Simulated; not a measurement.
Structure of liquid or glassy (it is in mid-quench) Si24O49Zn (periodic cell): The frame is taken from the quench, at a set temperature of 2537 K (mean kinetic temperature of the ramp that ends there 2859 K), run with the CHGNet potential and a short-range wall. O atoms were pushed apart under 1.9 Å during the dynamics, to hinder bonds among them. The volume is set by the preparation, not predicted. It is a model cell: composition and starting density were chosen by hand, and all elements were melted together. The stretch lasted under a few ps.

```yaml
crystal:
  lattice:
    - [10.36299, 0.00000, 0.00000]
    - [0.00000, 10.36299, 0.00000]
    - [0.00000, 0.00000, 10.36299]
  atoms:
    - { symbol: Si, position: [0.26218, 0.40864, 0.59144] }
    - { symbol: Si, position: [0.23518, 0.69403, 0.32344] }
    - { symbol: Si, position: [0.47825, 0.34319, 0.98348] }
    - { symbol: Si, position: [0.16082, 0.00566, 0.91126] }
    - { symbol: Si, position: [0.16687, 0.22784, 0.19681] }
    - { symbol: Si, position: [0.11281, 0.73148, 0.82227] }
    - { symbol: Si, position: [0.49282, 0.03077, 0.35649] }
    - { symbol: Si, position: [0.65474, 0.78083, 0.65820] }
    - { symbol: Si, position: [0.76191, 0.94969, 0.46742] }
    - { symbol: Si, position: [0.71004, 0.38419, 0.81890] }
    - { symbol: Si, position: [0.07349, 0.59465, 0.54180] }
    - { symbol: Si, position: [0.29637, 0.96149, 0.18586] }
    - { symbol: Si, position: [0.74463, 0.60695, 0.11748] }
    - { symbol: Si, position: [0.51256, 0.05763, 0.63559] }
    - { symbol: Si, position: [0.49618, 0.51689, 0.22208] }
    - { symbol: Si, position: [0.40438, 0.29826, 0.37580] }
    - { symbol: Si, position: [0.77235, 0.16952, 0.62315] }
    - { symbol: Si, position: [0.81670, 0.65325, 0.87017] }
    - { symbol: Si, position: [0.30845, 0.23675, 0.78824] }
    - { symbol: Si, position: [0.87456, 0.14747, 0.37601] }
    - { symbol: Si, position: [0.00035, 0.17427, 0.07333] }
    - { symbol: Si, position: [0.86241, 0.33515, 0.18969] }
    - { symbol: Si, position: [0.97678, 0.60221, 0.27928] }
    - { symbol: Si, position: [0.49877, 0.55909, 0.71351] }
    - { symbol: O, position: [0.77658, 0.23576, 0.77602] }
    - { symbol: O, position: [0.67455, 0.01650, 0.35357] }
    - { symbol: O, position: [0.36353, 0.35533, 0.87229] }
    - { symbol: O, position: [0.73475, 0.67557, 0.98953] }
    - { symbol: O, position: [0.13177, 0.43397, 0.51006] }
    - { symbol: O, position: [0.77367, 0.44973, 0.12620] }
    - { symbol: O, position: [0.70695, 0.81071, 0.49966] }
    - { symbol: O, position: [0.17950, 0.68336, 0.47465] }
    - { symbol: O, position: [0.42012, 0.98752, 0.49975] }
    - { symbol: O, position: [0.51754, 0.41285, 0.32520] }
    - { symbol: O, position: [0.97965, 0.43993, 0.22157] }
    - { symbol: O, position: [0.89111, 0.28020, 0.04877] }
    - { symbol: O, position: [0.09572, 0.89057, 0.83305] }
    - { symbol: O, position: [0.13739, 0.26047, 0.04134] }
    - { symbol: O, position: [0.36893, 0.31974, 0.51653] }
    - { symbol: O, position: [0.48953, 0.19821, 0.04655] }
    - { symbol: O, position: [0.58364, 0.65175, 0.61620] }
    - { symbol: O, position: [0.22571, 0.10915, 0.82677] }
    - { symbol: O, position: [0.61989, 0.40034, 0.95496] }
    - { symbol: O, position: [0.35312, 0.54499, 0.66140] }
    - { symbol: O, position: [0.33896, 0.58610, 0.25434] }
    - { symbol: O, position: [0.20481, 0.84422, 0.28350] }
    - { symbol: O, position: [0.81800, 0.50177, 0.83969] }
    - { symbol: O, position: [0.00805, 0.03081, 0.00189] }
    - { symbol: O, position: [0.64051, 0.43948, 0.68886] }
    - { symbol: O, position: [0.50184, 0.18456, 0.32442] }
    - { symbol: O, position: [0.97701, 0.64974, 0.92095] }
    - { symbol: O, position: [0.85327, 0.22958, 0.51570] }
    - { symbol: O, position: [0.80148, 0.01643, 0.61697] }
    - { symbol: O, position: [0.40617, 0.45429, 0.09832] }
    - { symbol: O, position: [0.86116, 0.67267, 0.21445] }
    - { symbol: O, position: [0.45882, 0.94988, 0.22067] }
    - { symbol: O, position: [0.10725, 0.66028, 0.21806] }
    - { symbol: O, position: [0.59347, 0.59807, 0.15707] }
    - { symbol: O, position: [0.07670, 0.64035, 0.68706] }
    - { symbol: O, position: [0.94981, 0.59822, 0.44424] }
    - { symbol: O, position: [0.26720, 0.96304, 0.03858] }
    - { symbol: O, position: [0.57148, 0.89548, 0.67840] }
    - { symbol: O, position: [0.03661, 0.16568, 0.25782] }
    - { symbol: O, position: [0.47399, 0.60932, 0.88283] }
    - { symbol: O, position: [0.25301, 0.08533, 0.25865] }
    - { symbol: O, position: [0.43274, 0.12774, 0.75643] }
    - { symbol: O, position: [0.22005, 0.32703, 0.69869] }
    - { symbol: O, position: [0.25213, 0.73097, 0.89198] }
    - { symbol: O, position: [0.62048, 0.17015, 0.57028] }
    - { symbol: O, position: [0.79245, 0.25272, 0.29005] }
    - { symbol: O, position: [0.77039, 0.74261, 0.75065] }
    - { symbol: O, position: [0.92075, 0.99368, 0.40122] }
    - { symbol: O, position: [0.26937, 0.33180, 0.28227] }
    - { symbol: Zn, position: [0.31585, 0.58427, 0.99087] }
```

All values below come from PBE, scalar-relativistic without spin-orbit coupling (plane waves to 420 eV, PAW). Sampling: the zone centre alone; Fermi-Dirac width 0.1 eV; no spin polarisation.

Q: What static pressure (without the ions' kinetic part) does the frame have on this sampling and cutoff?

A: 0.48 GPa

Q: Give the forces on the atoms.

A: 
| atom | Fx | Fy | Fz |
|---|---|---|---|
| Si1 | 3.36 | 6.33 | -4.01 |
| Si2 | -1.85 | -0.64 | -2.50 |
| Si3 | -0.39 | -3.19 | 4.16 |
| Si4 | -1.17 | -3.19 | 4.83 |
| Si5 | 9.30 | 1.46 | 4.87 |
| Si6 | -2.10 | -2.12 | 2.60 |
| Si7 | 1.90 | -0.50 | -1.05 |
| Si8 | 3.04 | -3.57 | -3.89 |
| Si9 | 2.12 | -0.39 | 0.58 |
| Si10 | 0.30 | 1.06 | 0.06 |
| Si11 | 0.31 | -2.06 | -1.87 |
| Si12 | 0.86 | -3.65 | 2.55 |
| Si13 | 1.71 | -3.79 | 5.12 |
| Si14 | -0.29 | -1.79 | -0.45 |
| Si15 | -8.67 | -1.32 | -0.36 |
| Si16 | 1.80 | 1.30 | -7.35 |
| Si17 | -3.10 | -0.13 | 5.57 |
| Si18 | 5.81 | -1.48 | -2.88 |
| Si19 | 2.11 | -2.18 | 1.04 |
| Si20 | 0.76 | -0.11 | 1.01 |
| Si21 | -0.39 | -2.70 | -3.92 |
| Si22 | -0.22 | 9.07 | -2.64 |
| Si23 | 1.31 | -3.37 | 0.58 |
| Si24 | 1.95 | 0.30 | 4.25 |
| O25 | -0.28 | 0.65 | -1.44 |
| O26 | -1.16 | -0.10 | 1.06 |
| O27 | 0.21 | -0.36 | 0.11 |
| O28 | -2.23 | 3.40 | 0.00 |
| O29 | -0.39 | 2.92 | 0.87 |
| O30 | -1.34 | 1.42 | 0.79 |
| O31 | 1.03 | -0.26 | 0.71 |
| O32 | 2.54 | 0.86 | -1.96 |
| O33 | 2.63 | 2.38 | 0.02 |
| O34 | -0.37 | -1.74 | 2.83 |
| O35 | 0.90 | -0.15 | 2.15 |
| O36 | 0.54 | -3.38 | -0.94 |
| O37 | -0.66 | -0.40 | -1.92 |
| O38 | -0.40 | -1.58 | 2.72 |
| O39 | -0.44 | 0.18 | 2.95 |
| O40 | -0.87 | 2.55 | -1.33 |
| O41 | -2.05 | -0.39 | 0.48 |
| O42 | -1.25 | 1.81 | -0.35 |
| O43 | 1.42 | -0.80 | -2.93 |
| O44 | -2.23 | -3.25 | -2.58 |
| O45 | 0.86 | 3.12 | 2.50 |
| O46 | 4.18 | 2.59 | -1.24 |
| O47 | -0.59 | -2.56 | -0.60 |
| O48 | 1.65 | 2.63 | 0.30 |
| O49 | -3.55 | 0.04 | 0.85 |
| O50 | -1.78 | -0.53 | 1.56 |
| O51 | 0.96 | 3.31 | -2.57 |
| O52 | 3.50 | 1.31 | -4.05 |
| O53 | -0.22 | -1.24 | -0.75 |
| O54 | 1.38 | -1.44 | -2.25 |
| O55 | -4.06 | 0.77 | -1.78 |
| O56 | -1.55 | -0.13 | 1.50 |
| O57 | 0.19 | -1.61 | 1.88 |
| O58 | 3.42 | 4.56 | -0.39 |
| O59 | -0.08 | 1.24 | 1.91 |
| O60 | 0.14 | 0.17 | -1.14 |
| O61 | -2.09 | 0.44 | -3.93 |
| O62 | -4.64 | 8.41 | 1.72 |
| O63 | -3.64 | 0.57 | -1.48 |
| O64 | 1.50 | -1.50 | -4.66 |
| O65 | -1.88 | 4.32 | -0.46 |
| O66 | 0.82 | 0.49 | -2.61 |
| O67 | -2.73 | -5.44 | 5.40 |
| O68 | -1.23 | -2.11 | 0.14 |
| O69 | -2.21 | -1.93 | 1.57 |
| O70 | -0.65 | -3.28 | 1.93 |
| O71 | 1.20 | 0.48 | 1.01 |
| O72 | -2.87 | 1.54 | -0.38 |
| O73 | -1.11 | -2.26 | -0.34 |
| Zn74 | 1.03 | 0.96 | -1.14 |
(forces in eV/Å)
